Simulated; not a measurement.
Total g(r) from a molecular-dynamics run [in the run: Γ point only, which a denser mesh shifts by -0.1 GPa in pressure and 0.00 eV/Å in forces]. Computed with PBE (plane waves, PAW).

```
r (Å)  g(r)
-----  ----
1.02   0.00
1.14   0.00
1.26   0.00
1.38   0.00
1.50   0.00
1.62   0.00
1.74   0.00
1.86   0.00
1.98   0.00
2.10   0.04
2.22   0.50
2.34   1.52
2.46   2.19
2.58   1.98
2.70   1.52
2.82   1.14
2.94   0.79
3.06   0.58
3.18   0.46
3.30   0.56
3.42   0.94
3.54   1.56
3.66   2.06
3.78   2.03
3.90   1.66
4.02   1.13
4.14   0.81
4.26   0.70
4.38   0.73
4.50   0.81
4.62   0.83
4.74   0.76
4.86   0.66
4.98   0.56
5.10   0.53
5.22   0.54
```

**Question.** Which system gave this curve?
(A) Pt (fcc), crystal, 1062 K
(B) Si15B, liquid, 1782 K
(C) HfO2 (fluorite type; a high-temperature form), crystal, 2259 K
(D) LiCl (rock salt), crystal, 442 K

**Answer.** D, LiCl (rock salt), crystal, 442 K
